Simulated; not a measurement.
The reference is CdS in the zinc blende structure (space group F-43m, No. 216; a = 5.757 Å). Axes: x, y, z lie along the cube axes.

Structures relaxed with LDA (PAW; 420 eV plane waves; no spin-orbit coupling).

Base:

Simulated powder pattern, Co Kα, λ = 1.79026 Å (kinematic, ideal powder, no thermal factors, no anomalous dispersion; the 8 strongest lines at most, above 2 %, up to 2θ = 90°):

```csv
2θ (°),I/Imax (%),hkl
31.25,100,(111)
36.24,23,(200)
52.18,54,(220)
62.09,42,(311)
65.18,5.9,(222)
76.92,8.5,(400)
85.34,18,(331)
88.12,8.0,(420)
```

The change: tensile biaxial strain of 0.50 % in the plane normal to [010], as in epitaxy on a mismatched substrate; the out-of-plane cell vector and the atoms relax.

After the change:

Simulated powder pattern, Co Kα, λ = 1.79026 Å (kinematic, ideal powder, no thermal factors, no anomalous dispersion; the 8 strongest lines at most, above 2 %, up to 2θ = 90°):

| 2θ (°) | I/Imax (%) | hkl |
|---|---|---|
| 31.22 | 100 | (111) |
| 36.05 | 16 | (200) |
| 36.52 | 7.6 | (020) |
| 51.90 | 18 | (202) |
| 52.26 | 36 | (220) |
| 61.83 | 28 | (311) |
| 62.46 | 14 | (131) |
| 85.45 | 12 | (331) |

The indices refer to the base's conventional cell; one index is shown for lines that coincide. The space group is now I-4m2 (No. 119).

Whether these cells are dynamically stable was not tested.
